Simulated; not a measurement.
A geometry from early in the relaxation of the (000-1) surface of wurtzite ZnO, O-terminated, 2x2 cell from a buckled start (bottom of the slab: 2 H on 4 bottom sites).

Host crystal: wurtzite ZnO, with a band gap (PBE, scalar-relativistic without spin-orbit coupling).

```
CELL_PARAMETERS angstrom
      6.55898     0.00000     0.00000
     -3.27949     5.68024     0.00000
      0.00000     0.00000    29.50000
ATOMIC_POSITIONS crystal
  Zn 0.33470 0.16529 0.32830
  Zn 0.83208 0.16792 0.33666
  Zn 0.33208 0.66792 0.33666
  Zn 0.83470 0.66530 0.32830
  O  0.16858 0.33142 0.35380
  O  0.66482 0.33518 0.35417
  O  0.16482 0.83517 0.35417
  O  0.66858 0.83141 0.35380
  Zn 0.16667 0.33333 0.42214
  Zn 0.66667 0.33333 0.42214
  Zn 0.16667 0.83333 0.42214
  Zn 0.66667 0.83333 0.42214
  O  0.33333 0.16667 0.44384
  O  0.83333 0.16667 0.44384
  O  0.33333 0.66667 0.44384
  O  0.83333 0.66667 0.44384
  Zn 0.33330 0.16669 0.51210
  Zn 0.83357 0.16687 0.51206
  Zn 0.33328 0.66677 0.51208
  Zn 0.83361 0.66681 0.51207
  O  0.16676 0.33352 0.53368
  O  0.66680 0.33342 0.53361
  O  0.16678 0.83344 0.53379
  O  0.66678 0.83347 0.53350
  Zn 0.16694 0.33380 0.60193
  Zn 0.66688 0.33350 0.60186
  Zn 0.16694 0.83375 0.60211
  Zn 0.66706 0.83368 0.60169
  O  0.33389 0.16762 0.62313
  O  0.83332 0.16648 0.62322
  O  0.33454 0.66727 0.62323
  O  0.83279 0.66677 0.62314
  Zn 0.33313 0.16606 0.69169
  Zn 0.83401 0.16795 0.69153
  Zn 0.33199 0.66562 0.69157
  Zn 0.83422 0.66645 0.69154
  O  0.16734 0.33350 0.71001
  O  0.66635 0.33360 0.70986
  O  0.16655 0.83795 0.70632
  O  0.67129 0.83591 0.71514
  H  0.33330 0.16670 0.27431
  H  0.83330 0.66670 0.27431
```

Set-up: 42 atoms, 13.1 Å thick at the start with caps and adatoms (thin: gaps and levels are the slab's own); mesh 4x4x1; 0.025 eV smearing; dipole correction on; one frame; start symmetry kept, larger cells not searched; no spin (in PBE a spin-polarised start ends no clearly lower), no spin-orbit, no U.

Which of the free atoms feel forces over three tenths of the largest in PBE, and what are they? Held atoms (counted from 1): 9, 10, 11, 12, 13, 14, 15, 16.



```tsv
atom	Fx (eV/Å)	Fy	Fz
O40	-0.18	-0.10	-1.38
Zn34	0.01	-0.23	1.15
Zn35	0.33	0.17	1.10
Zn36	-0.38	0.04	1.05
Zn1	0.15	-0.08	-0.91
Zn4	0.15	-0.08	-0.91
Zn33	-0.01	0.36	0.86
Zn2	-0.14	0.08	0.78
Zn3	-0.14	0.08	0.78
O37	0.00	0.05	-0.78
O38	0.01	0.02	-0.78
O5	-0.52	0.30	-0.38
O8	-0.52	0.30	-0.38
O6	0.52	-0.30	0.19
O7	0.52	-0.30	0.19
O39	0.23	-0.32	-0.41
O29	0.00	0.03	-0.46
```
